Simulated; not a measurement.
GaN under load (space group P6_3mc), PBE with spin-orbit coupling, rigid bands. Condition of this run: hydrostatic pressure of 8 GPa (compression positive) (the target of the relaxation). Band gap 2.19 eV, N_c = 2.22e18 cm⁻³ and N_v = 8.91e19 cm⁻³ at 300 K, conductivity masses along x (a = (3.14, 0.00, 0.00) Å; b = (-1.57, 2.72, 0.00) Å; c = (0.00, 0.00, 5.12) Å) of 0.209 mₑ (electrons) and 1.40 mₑ (holes). Take k_BT = 0.02585 eV.

Problem. Find the intrinsic carrier density and the intrinsic Fermi level.

Solution. n_i = √(N_c N_v) exp(−E_g/2k_BT) = 1.41e19 × exp(−42.36) = 5.7e0 cm⁻³. The level lies (k_BT/2) ln(N_v/N_c) = 48 meV from mid-gap (positive towards the conduction band). Each 0.1 eV added to the gap lowers n_i by a factor of 6.9.

Problem. What thermal injection velocity √(2k_BT/πm) limits a ballistic channel along the direction named?

Solution. 1.18e7 cm/s for electrons and 4.55e6 cm/s for holes, a ratio of √(m_h/m_e) = 2.59, for dilute carriers.

Problem. A film of it is 5 nm thick, with its normal along the direction named. Estimate the confinement energies in an infinite well.

Solution. ħ²π²/(2m t²) = 0.376 eV·nm²/(m/mₑ × t²) gives 72.0 meV for electrons and 10.7 meV for holes, so the gap would widen to about 2.27 eV. Finite barriers and nonparabolic bands lower this, and with several valleys or bands the heaviest mass along the normal sets the lowest level, not this average.

Rigid bands with the computed gap; masses take one relaxation time for all states. Geometry: cell and atoms relaxed with PBEsol.
